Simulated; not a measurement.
Abridged unnamed-code output:

```
Pseudopotential: B, paw, valence charge 3
Pseudopotential: N, paw, valence charge 5
Crystal: 2 atoms, lattice volume = 17.612 Å³
Basis set: ecut = 420 eV, 347 PW (Γ), exchange–correlation on 48×48×48 points (8 copies of the dense FFT grid, shifted against one another)
Bands: 8, of which v1, the nominal top of the filled ones, is band 4 counted from 1 (3 counted from 0)
Symmetry: 6 space group operations
k-points: 116 of 1000 (time reversal used)
Functional: x = pbe(κ = 0.804, μ = 0.2195149727645171), c = pbe(β = 0.06672455060314922), warm-up for x = pbe(κ = 0.804, μ = 0.2195149727645171) + 0.25 (exact …
SCF iter   1: F=—  HF=-542.393880 eV  |F-HF|=—  |Δ(HF+E_count)|=         —  Δρ=1.74e-3  dr2=1.93e-4  ethr=1.77e-3  ⟨swp⟩=2.0  Hψ=6470  notcnv=0
SCF iter   2: F=-542.394631 eV  HF=-542.394429 eV  |F-HF|=2.02e-4  |Δ(HF+E_count)|=   5.49e-4  Δρ=8.00e-4  dr2=2.77e-5  ethr=2.42e-6  ⟨swp⟩=3.7  Hψ=2346  notcnv=0  defer=27
SCF 1 stopped early in 2 iterations: F = -542.394631 eV  dr2 = 2.77e-5
Crystal: 2 atoms, lattice volume = 17.612 Å³
Functional: x = pbe(κ = 0.804, μ = 0.2195149727645171) + 0.25 (exact − pbe) at short range (hse, ω = 0.20786987370883472 Å⁻¹), c = pbe(β = 0.06672455060314922); HSE06 as pw.x's `hse` composes it (authors' and Libxc's form: `xc: wpbeh`)
SCF iter   1: F=—  HF=-542.513425 eV  |F-HF|=—  |Δ(HF+E_count)|=         —  Δρ=7.89e-3  dr2=7.19e-3  ethr=3.47e-6  ⟨swp⟩=6.5  Hψ=4481  notcnv=0
SCF iter   2: F=—  HF=-542.511052 eV  |F-HF|=—  |Δ(HF+E_count)|=   2.37e-3  Δρ=3.70e-3  dr2=1.20e-3  ethr=3.47e-6  ⟨swp⟩=3.6  Hψ=2832  notcnv=0  defer=1
SCF 2 stopped early in 6 iterations: F = -542.513388 eV  dr2 = 8.13e-7
Crystal: 2 atoms, lattice volume = 17.612 Å³
SCF iter   1: F=—  HF=-542.513435 eV  |F-HF|=—  |Δ(HF+E_count)|=         —  Δρ=4.40e-5  dr2=1.87e-7  ethr=3.92e-7  ⟨swp⟩=3.9  Hψ=2325  notcnv=0
SCF iter   2: F=-542.513435 eV  HF=-542.513435 eV  |F-HF|=3.79e-9  |Δ(HF+E_count)|=   4.41e-8  Δρ=1.13e-5  dr2=1.83e-8  ethr=6.60e-11  ⟨swp⟩=2.6  Hψ=3452  notcnv=0  defer=2
SCF 3 converged in 2 iterations: F = -542.513435 eV  dr2 = 1.83e-8
Free energy (F): -542.513435 eV
Internal energy: -542.513435 eV  (E = F + TS)
E sigma→0 (E₀):  -542.513435 eV
Fermi energy:    6.935995 eV
```

What was computed, and what are the main results?

BN, 2 atoms in the cell, with the unnamed code, HSE06, PAW, cutoff 420 eV, no spin-orbit coupling. The last SCF converged to F = -542.513435 eV, or -271.2567 eV per atom. The total energy compares only with runs of the same code, potentials and settings.

Single points use the geometry relaxed with r2SCAN+rVV10. HSE06 was sampled on its mesh, a few special points and the semilocal edge points, so its gap is an upper bound. No phonon test of stability was made. The cell was made from BN in the h-BN type structure (space group P6_3/mmc, No. 194; layered, stacked along the Cartesian z axis) by this change: the layers are restacked (one layer a cell, next layer shifted by a/√3 one way, start R3m; a/√3 is a third of the long diagonal of a hexagonal layer's cell, and shifts in brackets are in units of the in-plane vectors) and relaxed.
